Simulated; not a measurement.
Take LaN in the rock salt structure (space group Fm-3m, No. 225; a = 5.250 Å; a model cell; relaxed with 0.1 eV smearing) as the base. Axes: x, y, z lie along the cube axes.

Computed with Kohn–Sham DFT with the PBEsol functional, run with PAW and 420 eV plane waves, scalar-relativistic without spin-orbit coupling.

Modification: the cell is compressed by 2.93 % along y with no lateral relaxation, atoms relaxed at fixed cell.

**Question.** Predict the stress tensor and what it implies for the stiffness.

**Answer.** Stress of the strained cell less that of the base (GPa, compression positive):
```
    2.7     0.0     0.0
    0.0     7.2     0.0
    0.0     0.0     2.7
```

Then −Δσ_ii/ε with ε = -0.0293 gives secant stiffness values (nonlinear terms included at this strain): C22 ≈ 247 GPa, C12 ≈ 91 GPa and C23 ≈ 91 GPa.

As a check, the harmonic strain energy −½ V₀ Δσ:ε is 12 meV/atom; the computed energy rise is 11 meV/atom.

Whether these cells are dynamically stable was not tested. The final runs are not spin-polarised.
